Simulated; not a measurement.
# Cs3Bi: response to strain

The parent structure is Cs3Bi (space group Fm-3m, No. 225; a = 9.511 Å; a model cell, its experimental status unchecked). Axes: x, y, z lie along the cube axes.

Strains are applied to the cell and any free atomic positions relax.

Calculations: PBE (PAW, scalar-relativistic without spin-orbit coupling).

Candidates:
(a) isotropic strain −4.56 %
(b) isotropic strain −2.88 %
(c) tensor shear ε_xy = +3.28 %
(d) strain tensor (xx, yy, zz, yz, xz, xy) = (+0.41, −2.21, −1.83, −0.66, −0.64, +0.18) %
(e) isotropic strain −1.85 %

For the base:

- Band gap = 0.21 eV

Problem. Order them by band gap, highest first.

Solution. (a) isotropic strain −4.56 % (0.60 eV), (b) isotropic strain −2.88 % (0.44 eV), (e) isotropic strain −1.85 % (0.35 eV), (d) strain tensor (xx, yy, zz, yz, xz, xy) = (+0.41, −2.21, −1.83, −0.66, −0.64, +0.18) % (0.28 eV), (c) tensor shear ε_xy = +3.28 % (0.19 eV)

With Bi present, leaving out spin-orbit coupling can change the band edges. Stability against distortions was not tested.
